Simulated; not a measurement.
Base system: K2S in the anti-fluorite structure (space group Fm-3m, No. 225).

```
CELL_PARAMETERS angstrom
      0.00000     3.73098     3.73098
      3.73098     0.00000     3.73098
      3.73098     3.73098     0.00000
ATOMIC_POSITIONS crystal
  K  0.25000 0.25000 0.25000
  K  0.75000 0.75000 0.75000
  S  0.00000 0.00000 0.00000
```

Cartesian axes are those of the cell as printed.

Computed with PBE, PAW, 420 eV (spin-orbit coupling left out).

Strains are applied to the cell and any free atomic positions relax; under biaxial strain the out-of-plane vector relaxes too.

One change was made to it. Results:

```tsv
quantity	base	after
energy relative to the base (free energy F)	0 meV/atom	+5.0 meV/atom
electron mass	0.36 mₑ (at Γ)	0.36 mₑ (at Γ)
```

Task: Name the change that was made.
A) biaxial strain +1.50 %, plane normal [001], relaxed out of plane
B) biaxial strain +2.50 %, plane normal [001], relaxed out of plane
C) biaxial strain −1.50 %, plane normal [001], relaxed out of plane
D) biaxial strain +2.00 %, plane normal [001], relaxed out of plane

Result: B, biaxial strain +2.50 %, plane normal [001], relaxed out of plane. For comparison, the energy relative to the base in the other runs: biaxial strain +1.50 %, plane normal [001], relaxed out of plane gives +1.8 meV/atom; biaxial strain −1.50 %, plane normal [001], relaxed out of plane gives +1.9 meV/atom; biaxial strain +2.00 %, plane normal [001], relaxed out of plane gives +3.2 meV/atom.

The levels and masses belong to the bands next to the band gap. Effective masses come from finite differences of ±0.01 Å⁻¹. Whether these cells are dynamically stable was not tested.
